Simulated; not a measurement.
**MgS: biaxial strain +2.50 %, plane normal [001], relaxed out of plane**

Base system: MgS in the rock salt structure (space group Fm-3m, No. 225; a = 5.230 Å). Axes: x, y, z lie along the cube axes.

Modification: tensile biaxial strain of 2.50 % in the plane normal to [001], as in epitaxy on a mismatched substrate; the out-of-plane cell vector and the atoms relax.

Level of theory: PBE, no SOC. k-mesh 11×11×11 (Γ-centred); smearing 0.05 eV (Fermi–Dirac).

The volume per atom grows by 0.64 Å³, from 17.88 Å³ to 18.52 Å³ and the space group changes from Fm-3m (No. 225) to I4/mmm (No. 139). The energy grows by 9.8 meV/atom and the pressure (mean of the normal stresses, compression positive) goes from zero to -2.19 GPa. The band gap drops by 0.24 eV to 2.52 eV and the gap character amounts to indirect, Γ → M. The smallest direct gap drops by 0.32 eV to 3.28 eV and the electron mass changes from 0.52 mₑ along k, 0.29 mₑ across (at X) to 0.48 mₑ along k, 0.31 mₑ across (at X). The valence-band top at Γ (three highest levels, from the VBM) changes from 0.00, 0.00, 0.00 eV to 0.00, 0.00, -0.18 eV and the out-of-plane strain comes out as -1.42 %. The ratio −ε⊥/ε∥ is 0.57 and the mean in-plane stress (compression positive) amounts to -3.3 GPa.

Final structure (turned so that z lies along the plane normal):

```xyz
2
Lattice="3.7904 0.0000 0.0000 0.0000 3.7904 0.0000 1.8952 -1.8952 2.5776" Properties=species:S:1:pos:R:3 pbc="T T T"
Mg     0.0000     0.0000     0.0000
S      1.8952     1.8952     0.0000
```

Masses are band curvatures over ±0.01 Å⁻¹ around the edge. Along k means along the line from Γ to the band edge. No phonon test of stability was made. Labels are those of the standard path for the cell's own space group.
